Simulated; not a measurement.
Starting structure for CO on the 1x1 (111) surface of fcc Pd, one in a 2x2 cell, started at the site 'hollow Pd-Pd-Pd over Pd at depth 2.3 Å'.

```xyz
18
Lattice="5.5772 0.0000 0.0000 -2.7886 4.8300 0.0000 0.0000 0.0000 26.0000" Properties=species:S:1:pos:R:3 pbc="T T T"
Pd     0.0000     1.6100     9.5922
Pd    -1.3943     4.0250     9.5922
Pd     2.7886     1.6100     9.5922
Pd     1.3943     4.0250     9.5922
Pd     1.3943     0.8050    11.8697
Pd     0.0000     3.2200    11.8697
Pd     4.1829     0.8050    11.8697
Pd     2.7886     3.2200    11.8697
Pd     0.0000     0.0000    14.1303
Pd    -1.3943     2.4150    14.1303
Pd     2.7886     0.0000    14.1303
Pd     1.3943     2.4150    14.1303
Pd     0.0000     1.6100    16.4078
Pd    -1.3943     4.0250    16.4078
Pd     2.7886     1.6100    16.4078
Pd     1.3943     4.0250    16.4078
C      0.0000     0.0000    18.5479
O      0.0000     0.0000    19.6978
```

These are PBE (plane waves to 420 eV, PAW) values and carry that method's errors.

Set-up: 18 atoms, 6.8 Å thick at the start under the adsorbate (thin: gaps and levels are the slab's own); mesh 6x6x1; 0.1 eV smearing; dipole correction on; 8 atoms held, the rest relaxed; held to the start's symmetry, so lower structures may exist; no spin, no spin-orbit, no U, no dispersion correction. Held atoms (counted from 1): 1, 2, 3, 4, 5, 6, 7, 8.

Task: Which atoms move most when this structure relaxes, how far, and what energy is gained?

Result: the energy falls by 1.38 eV. At the end it is bonded to 3 Pd. In PBE it is, or lies within 0.03 eV of, the lowest of the starts that converged. Moves over a fifth of the largest (Å, atoms counted from 1):

```tsv
atom	Δx	Δy	Δz
C17	0.00	0.00	-0.76
O18	0.00	0.00	-0.73
```

Path of the relaxation:

```csv
step,E − E_final (eV),largest force component (eV/Å)
1,1.382,0.955
2,0.891,2.388
3,0.401,2.577
4,0.105,1.294
5,0.007,0.368
6,0.000,0.016
7,0.000,0.016
```
